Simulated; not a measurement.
## fcc Rh (1 1 1) on germanium (1 1 1) (film strained to the substrate, started from cuts of the bulks and a machine-learned relaxation; slabs Ge24 and Rh35, which can lie off the formulas)

A periodic stack without vacuum, fcc Rh (1 1 1) on germanium (1 1 1) (film strained to the substrate, started from cuts of the bulks and a machine-learned relaxation; slabs Ge24 and Rh35, which can lie off the formulas): substrate slab Ge24, film Rh35, surface cells [[-1, 2], [-2, 1]] and [[1, -3], [3, -2]], film strained by -1.5 and -1.5 %, outermost planes Ge/Ge and Rh/Rh as cut, which need not be the usual terminations and can put a slab off its formula.

The start was prepared with a machine-learned potential, and the result is one local minimum, with the in-plane cell held and forces under 0.04 eV/Å; the Rh film keeps its close-packed layers, while the germanium rebuilds at both interfaces, with four atoms in each outermost plane where the bulk cut has three.

Computed with PBE (plane waves to 420 eV, PAW). No spin–orbit coupling; the runs are not spin-polarised; PBE gaps are too small against experiment. Its k-point mesh 4×4×1, Fermi–Dirac width 0.05 eV.

| Property | Value |
|---|---|
| interface area | 43.1 Å² |
| period | 24.39 Å |
| heights between the nearest atoms of the two slabs at the two interfaces | 1.97 and 1.98 Å |
| Ge–Rh contacts across the interfaces within 1.22 times the sum of covalent radii | 24, mean 2.60 Å |

```xyz
59
Lattice="7.0544 0.0002 -0.0359 3.5274 6.1091 0.0545 -0.4179 3.1725 24.4282" Properties=species:S:1:pos:R:3 pbc="T T T"
Ge     6.6003     4.5982     2.1998
Ge     3.0671     2.5518     2.1813
Ge     6.5446     0.5108     0.8771
Ge     2.4381     0.5409     0.8881
Ge     8.6603     4.1057     0.9034
Ge     5.1349     3.0512     0.9164
Ge     7.7270     2.4027     5.2885
Ge     7.9330     6.5932     5.3375
Ge     4.2460     4.5990     5.3365
Ge     6.6404     4.5574     4.6706
Ge     3.0842     2.5025     4.6581
Ge    10.1658     6.5640     4.1579
Ge     5.4952     6.5199     8.5362
Ge     1.9404     4.4661     8.5246
Ge     5.4684     2.4589     9.0004
Ge     0.6471     2.4301     7.8584
Ge     7.9071     6.6203     7.8713
Ge     4.3338     4.4236     7.8569
Ge     6.9698     4.9068    12.2547
Ge     2.6091     2.3631    12.2542
Ge     3.4423     5.9623    12.2800
Ge     5.5102     6.4619    11.0131
Ge     1.9762     4.4168    10.9958
Ge     5.5647     2.4052    12.2274
Rh     6.0783     3.8220    14.2735
Rh     3.5516     4.6903    14.3761
Rh     8.0896     5.5587    14.3570
Rh     5.5632     6.4400    14.3576
Rh     3.0450     7.3066    14.2977
Rh     7.5789     8.1896    14.2698
Rh     1.5367     2.9521    14.3776
Rh     4.5655     7.5741    16.6057
Rh     5.5795     2.3386    16.5299
Rh     3.0629     3.2077    16.5745
Rh     7.5878     4.0878    16.5687
Rh     5.0801     4.9527    16.5777
Rh     2.5593     5.8323    16.5938
Rh     7.0884     6.7062    16.5733
Rh     6.5986     5.2227    18.8159
Rh     4.0787     6.0930    18.8120
Rh     8.6130     6.9640    18.7714
Rh     6.0958     7.8343    18.8340
Rh     0.0492     2.5954    18.7896
Rh     4.5803     3.4815    18.7794
Rh     2.0611     4.3523    18.7907
Rh     1.5672     2.8712    20.9961
Rh     6.1056     3.7397    21.0036
Rh     3.5927     4.6138    21.0184
Rh     8.1237     5.4824    21.0130
Rh     5.5986     6.3555    21.0294
Rh     3.0780     7.2349    21.0468
Rh     7.6246     8.0998    21.0199
Rh     7.1234     6.6285    23.2302
Rh     4.6079     7.4963    23.2468
Rh     9.1365     8.3668    23.3214
Rh     3.0959     3.1260    23.1930
Rh     0.5817     3.9982    23.3505
Rh     5.1144     4.8821    23.3225
Rh     2.5941     5.7477    23.2657
```
